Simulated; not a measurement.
Consider the following.

```
ZnO
1.0
    3.14808     0.00000     0.00000
   -1.57404     2.72632     0.00000
    0.00000     0.00000     5.08338
Zn O
2 2
Direct
  0.33333   0.66667   0.99814
  0.66667   0.33333   0.49814
  0.33333   0.66667   0.37686
  0.66667   0.33333   0.87686
```

Computed with PBE with spin-orbit coupling, rigid bands (plane waves, PAW). Condition of this run: hydrostatic pressure of 13.2 GPa (compression positive) (the target of the relaxation). How the cell was made: cell and atoms relaxed with PBEsol, then loaded as said.

What conductivity effective mass do dilute holes have at 300 K?

1.72 (x), 1.72 (y), 2.7 (z) mₑ.

Predict the electron conductivity mass (n e² τ/σ) at 300 K, by direction if it differs.

0.186 mₑ.

And the band gap?

0.89 eV at this level; semilocal functionals usually fall short of the measured gap.

Rigid bands, one relaxation time for all states, no polarons. Geometry: cell and atoms relaxed with PBEsol.
